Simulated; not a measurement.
Data:

```
BaHfO3
1.0
    4.20624     0.00000     0.00000
    0.00000     4.20624     0.00000
    0.00000     0.00000     4.18100
Ba Hf O
1 1 3
Direct
  0.00000   0.00000   0.00000
  0.50000   0.50000   0.50000
  0.50000   0.00000   0.50000
  0.00000   0.50000   0.50000
  0.50000   0.50000   0.00000
```

No spin polarisation.

The values are results of DFT with PBE, PAW potentials and a 420 eV plane-wave cutoff, spin-orbit coupling left out, not measurements. Γ-centred 8×8×8 mesh, Fermi–Dirac width 0.05 eV.

Q: Estimate the electron mass.

A: 2.3 mₑ along z, 0.35 mₑ across (at Γ).

Q: Predict the smallest direct gap.

A: 3.73 eV.

With Hf present, leaving out spin-orbit coupling can change the band edges. The cells carry an imposed strain or load. Masses are band curvatures over ±0.01 Å⁻¹ around the edge. Whether these cells are dynamically stable was not tested. The cell was made from BaHfO₃ in the cubic perovskite structure (space group Pm-3m, No. 221) by this change: uniaxial strain ε_zz = −0.60 %.
